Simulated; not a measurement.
Base system: Ir in the fcc (Cu type) structure (space group Fm-3m, No. 225; a = 3.8708 Å). Axes: x, y, z lie along the cube axes.

Modification: uniaxial strain ε_xx = +0.33 %, all other strain components held at zero; the atoms relax in the strained cell.

Levels (PAW): PBE (420 eV, no SOC); r2SCAN (500 eV, no spin-orbit coupling).

The geometry is relaxed with PBE.

PBE pressure: -1.1 GPa

With r2SCAN at the same geometry, the pressure drops by 7.3 GPa, from -1.1 GPa to -8.5 GPa.

The other levels were not relaxed again; they use the same geometry. Both levels use a Γ-centred 21×21×21 k-mesh for the one-atom cell. Relaxations keep the symmetry of their start, so a distortion to a lower symmetry or another phase is not found.
